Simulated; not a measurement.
The slab is Si(100) 2x1 dimer surface, one row of 4 dimers, 5 layers, bottom layer H-capped and fixed, every top atom capped by H; cell 7.7 x 15.3 Å; two neighbouring H replaced by SH; about 5 Å thick over the host's atoms, 24 atoms held; the lower dihydride is canted and the layers over it are shifted sideways by a few tenths of an Å, alike in all states. Calculation: PBE-D3(BJ) (plane waves to 420 eV, PAW). k mesh 2 x 1 x 1. The slab states were run without spin polarisation. No spin-orbit coupling. A thicker slab, a larger cell or a denser mesh can move such energies by a tenth of an eV or more. All energies are electronic energies at 0 K, without vibrations. Each state was relaxed from one prepared geometry.

One TMI a cell is brought to Si(100)-2x1:H with two SH. Relaxed result near the molecule:

```csv
atom,x (Å),y (Å),z (Å)
H(60),8.819,12.173,9.013
H(61),4.591,12.174,9.016
S(62),4.617,8.034,9.684
H(63),3.300,8.032,10.075
In(a0),5.113,10.268,11.507
C(a1),5.619,8.769,13.023
H(a2),4.790,8.069,13.183
H(a3),6.511,8.206,12.721
H(a4),5.834,9.269,13.978
C(a5),6.750,11.256,10.436
H(a6),7.713,11.047,10.917
H(a7),6.781,10.869,9.409
H(a8),6.602,12.343,10.387
C(a9),3.083,11.093,11.428
H(a10),3.104,12.191,11.405
H(a11),2.580,10.747,10.514
H(a12),2.489,10.764,12.290
```

What is the adsorption energy against the free TMI and the slab before, and how much of it is dispersion?

-0.64 eV (negative: bound); the D3 term gives -0.56 eV of it. Bonds to the surface: S(62)-In(a0) 2.93 Å.

Here TMI is trimethylindium.
